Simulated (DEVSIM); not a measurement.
Device: Schottky contact on p-type In0.49Ga0.51P, at 300 K.

| layer (left to right) | material | thickness (μm) | Na (cm⁻³) | τn (s) | τp (s) |
|---|---|---|---|---|---|
| 1 | In0.49Ga0.51P | 3.60 | 3.6e15 | 5.7e-11 | 1.9e-9 |
| 2 | In0.49Ga0.51P | 28.0 | 5.7e17 | 1.9e-9 | 1.9e-9 |

Left contact: Schottky, work function 4.66 eV, emission velocity 6.3e6 cm/s. Right contact: ohmic. Voltage is applied to the left contact. Recombination: SRH at mid-gap. Mobility is constant in doping.

The device is made up for the run: typed textbook-type constants, with dimensions and the other settings drawn at random. Values at 300 K.

```tsv
parameter	In0.49Ga0.51P
gap (eV)	1.89
affinity (eV)	4
permittivity	11.8
Nc (cm⁻³)	9e17
Nv (cm⁻³)	1.3e19
μn (cm²/Vs)	1500
μp (cm²/Vs)	80
```

Model (solved in DEVSIM): 1D drift-diffusion, Boltzmann statistics, complete ionisation; no tunnelling, impact ionisation, image-force lowering or self-heating. Metal contacts follow the ideal Schottky-Mott rule: no Fermi-level pinning, no interface dipoles.

Question: Tabulate band edges, carrier densities and field at 10.0 V on the left contact.

Answer: Energies count from the Fermi level of the right contact; mesh points crowd at the junctions.

```
x (μm)   Ec (eV)  Ev (eV)  n (cm⁻³)  p (cm⁻³)  field (V/cm)
-------  -------  -------  --------  --------  ------------
0.000     -9.340  -11.230   7400000     < 1e2        110000
0.03711   -8.935  -10.825     < 1e2     < 1e2        110000
0.1308    -7.946   -9.836     < 1e2     < 1e2        100000
0.3673    -5.665   -7.556     < 1e2     < 1e2         90000
1.340      0.468   -1.422     < 1e2     < 1e2         36000
2.627      1.678   -0.212     < 1e2    3.6e15           ≈ 0
3.229      1.679   -0.212     < 1e2    3.6e15            36
3.511      1.695   -0.195     < 1e2    6.9e15          2700
3.579      1.738   -0.152     < 1e2    3.6e16         14000
3.608      1.803   -0.087     < 1e2    4.4e17         11000
3.658      1.809   -0.081     < 1e2    5.7e17           ≈ 0
3.865      1.809   -0.081     < 1e2    5.7e17           ≈ 0
4.313      1.809   -0.081     < 1e2    5.7e17           ≈ 0
5.458      1.809   -0.081     < 1e2    5.7e17           ≈ 0
9.967      1.809   -0.081     < 1e2    5.7e17           ≈ 0
19.21      1.809   -0.081     < 1e2    5.7e17           ≈ 0
26.76      1.809   -0.081     < 1e2    5.7e17           ≈ 0
29.72      1.809   -0.081     < 1e2    5.7e17           ≈ 0
31.09      1.809   -0.081     < 1e2    5.7e17           ≈ 0
31.41      1.809   -0.081     < 1e2    5.7e17           ≈ 0
31.54      1.809   -0.081     < 1e2    5.7e17           ≈ 0
31.60      1.809   -0.081     < 1e2    5.7e17           ≈ 0
```
